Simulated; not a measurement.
Adsorption energy and surface dipole of Cl on the 1x1 (100) surface of monoclinic ZrO2 (cut with top plane 2 O), one in a 1x1 cell, started at the site 'bridge O-O (span 5.4 Å)', worked from the runs' numbers; total energies count from the potentials' own zero.

Host crystal: monoclinic ZrO2, with a band gap (PBE, scalar-relativistic without spin-orbit coupling).

These are PBE (plane waves to 420 eV, PAW) values and carry that method's errors.

Slab: 25 atoms, 9.4 Å thick at the start under the adsorbate (thin: gaps and levels are the slab's own); k 4x4x1, smearing 0.01 eV, dipole-corrected; 12 atoms held, the rest relaxed; no symmetry held; spin-polarised, ending with about 1.0 μB a cell; orders that need a larger cell were not tried, no spin-orbit, no U, no dispersion correction. At the end it is bonded to Zr. In PBE it is, or lies within 0.03 eV of, the lowest of the starts that converged.

```
quantity                                                            value
----------------------------------------------------------  -------------
slab with the adsorbate                                     -43666.664 eV
clean slab, same cell and mesh                              -42587.328 eV
reference, ½ Cl2(g)                                          -1079.444 eV
area of the cell                                                 28.19 Å²
change of the step from the bottom to the top vacuum level       0.415 eV
```

Problem. What is the adsorption energy against this reference?

Solution. E(slab + adsorbate) − E(slab) − E(reference) = 0.11 eV, so in this state the adsorbate is less stable than in the reference, at a coverage of 3.55 a nm².

Problem. What dipole does adsorption add to the slab along the outward normal (Helmholtz relation, ε₀ = 0.005526 e/(V·Å))?

Solution. p = −ε₀·A·ΔV = -0.065 e·Å = -0.31 D; its negative end points to the vacuum, which raises the vacuum level.
